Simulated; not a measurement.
## Amorphous Al28O45B2

Preparation: random packing, a CHGNet melt and quench, and a DFT relaxation. O atoms were pushed apart under 1.9 Å during the dynamics, to hinder bonds among them. The hot cell started wider than the set density and was brought back towards it in steps. It is the lowest in DFT energy of 2 quenches. It is a model cell: composition and starting density were chosen by hand, and all elements were melted together. No dispersion term was used.

Methods: PBE, scalar-relativistic without spin-orbit coupling; r2SCAN, scalar-relativistic without spin-orbit coupling; HSE06, scalar-relativistic without spin-orbit coupling. Geometry, pressure, stress and energy are those of the PBE run. Its sampling: a 2×2×2 Γ-centred mesh; Fermi-Dirac width 0.02 eV; no spin polarisation. Other functionals are single points at the zone centre (r2SCAN at 500 eV; exact exchange cut at the cell's faces), free to take moments where seeds were set. At PBE the levels at the filled edge of the gap are localised (band-tail or defect states), and the nearest spread-out levels lie 4.0 eV apart at the zone centre.

```yaml
number_of_atoms_in_the_cell: 75
Density (volume relaxed, without dispersion): 3.04 g/cm³
volume_per_atom: 10.91 Å³
Pressure on a 2×2×2 Γ-centred mesh: 0.05 GPa
Largest force and stress component on that mesh (the relaxation ran on the zone centre alone): 0.04 eV/Å and 0.1 GPa
Energy relative to corundum + B2O3 (P3_121) (lowest mix at this level among the phases computed, not always the ambient ones): 0.153 eV/atom
Level gap on a 2×2×2 Γ-centred mesh (PBE): 3.56 eV
Level gap at the zone centre (PBE): 3.58 eV
Level gap at the zone centre (r2SCAN): 4.22 eV
Level gap at the zone centre (HSE06): 5.29 eV
```

Bonds are counted up to Al-Al 2.66 Å, Al-O 2.44 Å, Al-B 2.25 Å, O-O 1.58 Å, O-B 1.80 Å, B-B 1.97 Å. Two cations that share two anions don't count as bonded, nor two that share one unless they lie closer than Al-Al 2.59 Å, Al-B 2.19 Å, B-B 1.80 Å.

The mean coordination of Al by anions is 4.64 (13 with 4, 12 with 5, 3 with 6) and the mean coordination of O is 3.04 (3 with 2, 37 with 3, 5 with 4). The mean coordination of B by anions comes out as 3.50 (1 with 3, 1 with 4) and the mean Al-O bond is 1.862 Å (spread 0.121 Å, 130 counted). The mean O-B bond is 1.449 Å (spread 0.063 Å, 7 counted).

Its density started from a set value of 3.01 g/cm³. The simulated quench (nominally 280 K/ps over its main leg) is rapid and tends to freeze in more defects than a deposited or slowly cooled glass has. A cell of this size samples the disorder only roughly. Volume and shape were free in the relaxation.
